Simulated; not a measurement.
Model: Si(100) 2x1 dimer surface, one row of 4 dimers, 5 layers, bottom layer H-capped and fixed, every top atom capped by H; cell 7.7 x 15.3 Å; about 5 Å thick over the host's atoms, 24 atoms held; the lower dihydride is canted and the layers over it are shifted sideways by a few tenths of an Å, alike in all states. Level of theory: PBE-D3(BJ) (plane waves to 420 eV, PAW). k mesh 2 x 1 x 1. The slab states were run without spin polarisation. No spin-orbit coupling. Results hold for this slab, coverage and mesh. No zero-point or entropy terms are included. Each state was relaxed from one prepared geometry.

One HBr a cell is brought to Si(100)-2x1:H. Relaxed result near the molecule:

| atom | x (Å) | y (Å) | z (Å) |
|---|---|---|---|
| Si(33) | 1.684 | 12.145 | 7.579 |
| H(62) | 1.137 | 12.143 | 8.990 |
| H(63) | 4.614 | 12.143 | 9.010 |
| Br(p0) | 2.697 | 10.323 | 11.158 |
| H(p1) | 1.994 | 11.166 | 10.219 |

Question: What is the adsorption energy against the free HBr and the slab before, and how much of it is dispersion?

Answer: -0.20 eV (negative: bound); the D3 term gives -0.17 eV of it. Its closest contacts to the rest of the cell: H(p1)...H(62) 1.79 Å, H(p1)...Si(33) 2.83 Å, H(p1)...H(63) 3.05 Å.
